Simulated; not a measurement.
Start from BP in the zinc blende structure (space group F-43m, No. 216; a = 4.548 Å). Axes: x, y, z lie along the cube axes.

(Cell as relaxed with PBE.)

Levels (PAW, earlier PAW set): PBE (420 eV, without spin-orbit coupling); r2SCAN (500 eV, no spin-orbit coupling).

Each level relaxes its own structure.

```
base                      PBE    r2SCAN
-------------------  --------  --------
volume per atom      11.76 Å³  11.67 Å³
lattice parameter a   4.548 Å   4.536 Å
band gap              1.25 eV   1.41 eV
```

Perturbation: biaxial strain +4.10 %, plane normal [111], relaxed out of plane (Cartesian); in-plane vectors clamped, the third vector and the atoms free.

```json
[
 {"quantity": "band gap", "PBE": "1.10 eV", "r2SCAN": "1.27 eV"},
 {"quantity": "out-of-plane strain", "PBE": "-0.70 %", "r2SCAN": "-0.65 %"},
 {"quantity": "hole mass", "PBE": "0.17 mₑ out of plane, 0.47 mₑ in plane (at Γ)", "r2SCAN": "0.16 mₑ out of plane, 0.45 mₑ in plane (at Γ)"}
]
```

PBE's band gap lies 0.162 eV below r2SCAN's; PBE's out-of-plane strain lies 0.05 % below r2SCAN's. Neither level is exact; r2SCAN is the comparison here, not a measurement.

Effective masses come from finite differences of ±0.01 Å⁻¹. No phonon test of stability was made.
